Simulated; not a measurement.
Structure of amorphous Si₄₅N₆₀ (periodic cell):

```
N4Si3
1.0
   10.26554     0.06386     0.00209
    0.06386    10.40902    -0.02109
    0.00209    -0.02109    10.86015
Si N
45 60
Direct
  0.95291   0.94222   0.06477
  0.27027   0.67368   0.79495
  0.83247   0.24801   0.65044
  0.54544   0.26293   0.65887
  0.48876   0.47112   0.81373
  0.15956   0.17601   0.01081
  0.50964   0.42848   0.06635
  0.41830   0.20888   0.91549
  0.70161   0.16274   0.88837
  0.61701   0.93408   0.79457
  0.57217   0.81945   0.44549
  0.07740   0.18761   0.27989
  0.09169   0.86690   0.28783
  0.20041   0.87872   0.52816
  0.53477   0.03202   0.28282
  0.28873   0.94964   0.85844
  0.97829   0.43856   0.24340
  0.74776   0.77570   0.62866
  0.83682   0.73650   0.85677
  0.35309   0.20749   0.20952
  0.10762   0.76030   0.00222
  0.34834   0.67758   0.38451
  0.85871   0.65447   0.26626
  0.38837   0.08653   0.47254
  0.78877   0.89270   0.32191
  0.68112   0.48852   0.29384
  0.87275   0.52617   0.52827
  0.51194   0.30459   0.39518
  0.89872   0.23817   0.06768
  0.77584   0.42017   0.89767
  0.05547   0.29201   0.55399
  0.61657   0.21646   0.14972
  0.21563   0.37167   0.80218
  0.21568   0.47553   0.06472
  0.01926   0.76015   0.62393
  0.96181   0.02409   0.47001
  0.55519   0.73516   0.19583
  0.52134   0.75182   0.89591
  0.66704   0.94285   0.06077
  0.17838   0.58016   0.58388
  0.95524   0.53519   0.00182
  0.68168   0.03795   0.53268
  0.58323   0.54585   0.54997
  0.15127   0.10226   0.66889
  0.23375   0.41455   0.34877
  0.89220   0.77645   0.71447
  0.22574   0.80658   0.38610
  0.37867   0.34371   0.82565
  0.68959   0.19413   0.58998
  0.37189   0.51015   0.05524
  0.60184   0.18953   0.30925
  0.62759   0.39615   0.17725
  0.20421   0.52721   0.73689
  0.93417   0.79119   0.31346
  0.60601   0.44528   0.92765
  0.86260   0.50691   0.36164
  0.15966   0.27313   0.68174
  0.37428   0.33825   0.30643
  0.20322   0.74386   0.64108
  0.91789   0.56135   0.15185
  0.03281   0.89165   0.53561
  0.94608   0.81069   0.95935
  0.48259   0.68956   0.50002
  0.69000   0.64629   0.25021
  0.45491   0.89726   0.82939
  0.14749   0.46118   0.21961
  0.80579   0.03093   0.42017
  0.67076   0.76536   0.81448
  0.69306   0.93949   0.65795
  0.19593   0.19105   0.16611
  0.10045   0.86851   0.12824
  0.15815   0.99010   0.77234
  0.73696   0.21198   0.03716
  0.23647   0.79278   0.90555
  0.25596   0.03340   0.55159
  0.05528   0.03280   0.33525
  0.54896   0.17129   0.80904
  0.79123   0.27556   0.80074
  0.60185   0.87198   0.29051
  0.54479   0.43492   0.66689
  0.59852   0.44344   0.42457
  0.99885   0.10569   0.02148
  0.70863   0.99875   0.91240
  0.41589   0.68003   0.24792
  0.94383   0.27520   0.21949
  0.45919   0.25883   0.07111
  0.43145   0.63041   0.82373
  0.44475   0.23229   0.52993
  0.37339   0.07549   0.31093
  0.26571   0.53928   0.45234
  0.98512   0.13973   0.58937
  0.73628   0.60064   0.59227
  0.91041   0.37404   0.58153
  0.80935   0.93744   0.15273
  0.52726   0.98570   0.47853
  0.01495   0.60969   0.55376
  0.90954   0.37869   0.98877
  0.56522   0.04989   0.12864
  0.73420   0.80687   0.46965
  0.57804   0.79041   0.04562
  0.16862   0.33765   0.95836
  0.11310   0.59265   0.99493
  0.12074   0.29815   0.40742
  0.84680   0.57503   0.88636
  0.29754   0.09632   0.94401
```

Methods: PBE, scalar-relativistic without spin-orbit coupling; r2SCAN, scalar-relativistic without spin-orbit coupling. Neutral PBE cell, which sets geometry, pressure and energy: sampling: a 2×2×2 Γ-centred mesh; Fermi-Dirac width 0.02 eV; no spin polarisation.

The cell was made by melting and quenching with the CHGNet potential and then relaxed with DFT. N atoms were pushed apart during the dynamics, to hinder bonds among them. The hot cell started wider than the set density and was brought back towards it in steps. It is the lowest in DFT energy of 2 quenches. It is a model cell: composition and starting density were chosen by hand, and all elements were melted together. No dispersion term was used. The simulated quench is rapid and tends to freeze in more defects than a deposited or slowly cooled glass has. One small periodic cell is one sample of the glass; other quenches scatter about these values. Volume and shape were free in the relaxation.

Problem. Give the pressure, the energy against reference phases and the spacing of the highest filled and lowest empty levels.

Solution. 
```yaml
Pressure on a 2×2×2 Γ-centred mesh: 0.10 GPa
Largest force and stress component on that mesh (the relaxation ran on the zone centre alone): 0.10 eV/Å and 0.1 GPa
Energy relative to beta Si3N4 (lowest mix at this level among the phases computed, not always the ambient ones): 33.1 kJ/mol of atoms
Gap between localised states on a 2×2×2 Γ-centred mesh (PBE): 2.07 eV
Gap between localised states at the zone centre (PBE): 2.10 eV
Gap between localised states at the zone centre (r2SCAN): 2.51 eV
Distance between the nearest levels spread over more than a fifth of the atoms or a third of the atoms of their main element (six at least) (PBE, zone centre): 3.18 eV
```

Problem. At PBE and the zone centre, how localised are the states just below and above the Fermi level (participation number: the atoms over which a state spreads)?

Solution. The highest filled state is spread over 5.7 atoms' worth, largest on N50, with weights by element (charge in smoothed Voronoi cells) N 0.87, Si 0.13. The lowest empty state is spread over 13.2 atoms' worth, largest on Si31, with weights by element (charge in smoothed Voronoi cells) Si 0.53, N 0.47.

At PBE the levels at both edges of the gap are localised (band-tail or defect states), and the nearest spread-out levels lie 3.2 eV apart at the zone centre.

Cut-offs for bonds: Si-Si 2.60 Å, Si-N 2.28 Å, N-N 1.70 Å. Two cations that share two anions don't count as bonded, nor two that share one unless they lie closer than Si-Si 2.38 Å.

Added carriers, by PBE, scalar-relativistic without spin-orbit coupling on the zone centre alone. Charged cells keep the cell fixed and stand in a uniform background, with no image correction, at a width of 0.01 eV; where the count is odd the moment is locked at 1 μB, unless the neutral cell bore moments. Each starts from the undistorted neutral geometry alone. PBE's self-interaction favours spread-out carriers, so it can miss traps that a hybrid finds.

Problem. What happens at PBE when the cell takes an extra electron and the atoms relax?

Solution. Relaxation lowers the charged cell by 1.15 eV. The largest moves are Si40 0.29 Å, Si31 0.27 Å, N57 0.11 Å, N96 0.09 Å. The level that holds the added charge spreads over 12.7 atoms' worth, most on Si31 (weight 0.16): a partly localised carrier. No bond crosses its cut-off with a change of over 0.15 Å. Made neutral again at that geometry, the cell lies +1.07 eV from the neutral start (a closed shell was imposed there, with levels 0.14 eV apart, so this is an upper bound).

Problem. What happens at PBE when the cell takes a hole and the atoms relax?

Solution. Relaxation lowers the charged cell by 0.27 eV. The largest moves are N84 0.20 Å, N50 0.18 Å, N48 0.13 Å, N79 0.12 Å. The level that was emptied spreads over 4.5 atoms' worth, most on N50 (weight 0.38): a localised (trapped) carrier, which neighbours of that atom can share. No bond crosses its cut-off with a change of over 0.15 Å. Made neutral again at that geometry, the cell lies +0.56 eV from the neutral start.

A PBE run started with 1 μB on atoms that lack a bond or may hold spare charge lost its moments; other starts weren't tried.
